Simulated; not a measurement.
The starting structures come from a database of crystals and need not be the phases stable at ambient conditions.

# Evanescent states of WN$_{2}$ (I-42d, not sure to be the ambient phase, 6 atoms a cell, 24.3 Å³ an atom, -4 GPa at this level) along the normal of (001)

These are PBEsol (plane waves, PAW) values and carry that method's errors.

No gap correction and no spin-orbit coupling.

Energies count from the valence-band top; κ is the least over a 6×6 mesh across the current.

```json
[
 {"E (eV)": "0.03", "κ (1/Å)": "0.083", "where": "Γ"},
 {"E (eV)": "0.09", "κ (1/Å)": "0.136", "where": "Γ"},
 {"E (eV)": "0.15", "κ (1/Å)": "0.153", "where": "Γ"},
 {"E (eV)": "0.21", "κ (1/Å)": "(withheld)", "where": "Γ"},
 {"E (eV)": "0.27", "κ (1/Å)": "(withheld)", "where": "Γ"},
 {"E (eV)": "0.33", "κ (1/Å)": "(withheld)", "where": "Γ"},
 {"E (eV)": "0.39", "κ (1/Å)": "(withheld)", "where": "Γ"},
 {"E (eV)": "0.45", "κ (1/Å)": "(withheld)", "where": "Γ"},
 {"E (eV)": "0.51", "κ (1/Å)": "(withheld)", "where": "Γ"},
 {"E (eV)": "0.57", "κ (1/Å)": "(withheld)", "where": "Γ"},
 {"E (eV)": "0.63", "κ (1/Å)": "(withheld)", "where": "Γ"},
 {"E (eV)": "0.69", "κ (1/Å)": "0.100", "where": "Γ"},
 {"E (eV)": "0.75", "κ (1/Å)": "0.082", "where": "Γ"},
 {"E (eV)": "0.81", "κ (1/Å)": "0.057", "where": "Γ"}
]
```

Fill in the missing entries.


- 0.21, κ (1/Å): 0.152
- 0.27, κ (1/Å): 0.151
- 0.33, κ (1/Å): 0.148
- 0.39, κ (1/Å): 0.144
- 0.45, κ (1/Å): 0.139
- 0.51, κ (1/Å): 0.132
- 0.57, κ (1/Å): 0.123
- 0.63, κ (1/Å): 0.113
